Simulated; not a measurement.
Base system: V2O3 in the corundum structure (space group R-3c, No. 167; a = 4.9733 Å, c = 14.0094 Å (hexagonal axes); ferromagnetic).

All numbers come from an electronic-structure code, r2SCAN, PAW, cutoff 500 eV, without spin-orbit coupling.

For the base:

The lattice parameter a is 4.973 Å. The band gap comes out as zero. The gap character comes out as absent.

One thing is altered: full substitution V → Ga; the structure is relaxed again.

Tabulated Pauling electronegativity and covalent radius: V 1.63, 1.53 Å; Ga 1.81, 1.22 Å.

Q: What does the calculation give for the electron mass after the change?

A: The electron mass amounts to 0.25 mₑ (at Γ).

Q: Estimate the effect on the lattice parameter a.

A: The lattice parameter a goes up by 0.0113 Å, from 4.973 Å to 4.985 Å.

Q: What happens to the band gap?

A: The band gap goes from zero to 3.55 eV.

Q: What happens to the gap character?

A: The gap character changes from absent to indirect, Γ–S₀ (50 % along) → Γ.

The magnetic state is the one reached from the starting moments; the real material's order can differ, and small cells can't hold many antiferromagnetic ones. Effective masses come from finite differences of ±0.01 Å⁻¹. No phonon test of stability was made. No Hubbard U is applied, and correlation can decide whether such a compound is a metal.
